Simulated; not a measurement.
Consider interstitial H in Ta3N5 (Cmcm), charge state +1. Calculation: PBE, PAW (plane waves to 420 eV).

Settings: 96 host sites, the relaxed PBE lattice, the Γ point alone, smearing 0.01 eV, spin-restricted, no image-charge correction. Energies are static. Spin-orbit coupling is left out. The charge state is imposed; whether it is stable for some Fermi level was not computed. Sites that were not tried may lie lower.

Barriers: single points on a 2×2×2 k-point mesh shifted by half a step at the bands' geometries (they differ from the bands' own by up to 0.07 eV, and are uncertain by about as much).

The step: several atoms move together, H the farthest. Atoms about the jump, Cartesian Å from the middle of the jump, before and after:

```
atom     x0     y0     z0     x1     y1     z1
----  -----  -----  -----  -----  -----  -----
H1    -0.26  -0.35   0.60   0.26   0.35  -0.60
N2     0.27   1.20  -1.55   0.26   1.05  -1.38
N3    -1.28  -0.29   0.46  -1.64  -0.28   0.46
Ta4   -1.70   0.66  -1.46  -1.81   0.61  -1.42
N5    -1.70   2.38   0.01  -1.71   2.43   0.02
N6     2.08  -0.28   0.47   2.15  -0.28   0.46
Ta7    2.21   0.62  -1.38   2.32   0.61  -1.42
Ta8    0.25   3.01  -0.12   0.26   3.03  -0.05
N9     0.26   1.94   1.84   0.26   1.91   1.84
Ta10  -1.70   1.31   1.89  -1.71   1.27   1.82
N11   -1.87  -1.24  -1.96  -1.82  -1.26  -1.98
Ta12  -1.71  -2.24  -0.19  -1.70  -2.14  -0.12
N13    0.26  -2.75   0.01   0.26  -2.74   0.00
N14    2.21   2.43   0.01   2.22   2.43   0.02
N15    2.26  -1.24  -1.97   2.33  -1.26  -1.98
Ta16   2.21   1.28   1.84   2.22   1.27   1.82
Ta17   2.20  -2.15  -0.13   2.21  -2.14  -0.12
N18   -1.69   1.68  -3.33  -1.67   1.72  -3.28
```

Where do these atoms stand at the saddle point, and how high is it?


```tsv
atom	x	y	z
H1	-0.19	0.34	-0.37
N2	0.26	1.10	-1.37
N3	-1.24	-0.22	0.37
Ta4	-1.83	0.67	-1.51
N5	-1.71	2.42	0.01
N6	2.23	-0.27	0.49
Ta7	2.24	0.61	-1.37
Ta8	0.26	3.04	-0.08
N9	0.27	1.96	1.84
Ta10	-1.67	1.28	1.82
N11	-1.91	-1.22	-1.98
Ta12	-1.65	-2.13	-0.13
N13	0.29	-2.74	0.00
N14	2.22	2.46	0.04
N15	2.26	-1.24	-1.96
Ta16	2.24	1.29	1.83
Ta17	2.24	-2.13	-0.11
N18	-1.68	1.70	-3.30
```
It lies 1.16 eV above the start and 0.59 eV above the end. The saddle point's order was not checked.
